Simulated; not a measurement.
Consider the following.

End structure of a slab of composition Sb (16 atoms a cell, 27.2 Å from the lowest to the highest atom), built from the crystal Sb of space group 166, at the in-plane lattice given:

```
CELL_PARAMETERS angstrom
      4.35413     0.00000     0.00000
     -2.17706     3.77079     0.00000
      0.00000     0.00000    45.50000
ATOMIC_POSITIONS crystal
  Sb 0.00000 0.00000 0.18769
  Sb 0.66667 0.33333 0.38305
  Sb 0.66667 0.33333 0.26941
  Sb 0.33333 0.66667 0.22115
  Sb 0.33333 0.66667 0.34974
  Sb 0.00000 0.00000 0.30255
  Sb 0.00000 0.00000 0.43007
  Sb 0.66667 0.33333 0.62399
  Sb 0.66667 0.33333 0.51030
  Sb 0.33333 0.66667 0.46342
  Sb 0.33333 0.66667 0.59068
  Sb 0.00000 0.00000 0.54365
  Sb 0.00000 0.00000 0.67117
  Sb 0.66667 0.33333 0.75258
  Sb 0.33333 0.66667 0.70432
  Sb 0.00000 0.00000 0.78604
```

Model: 16-atom slab, 9x9x1 mesh, Fermi-Dirac 0.1 eV, dipole correction, all atoms relaxed; start symmetry kept, larger cells not searched; no spin, no spin-orbit, no U.

Q: What is the computed work function of the top face (PBE with D3(BJ) dispersion run with an electronic-structure code)?

A: 4.28 eV
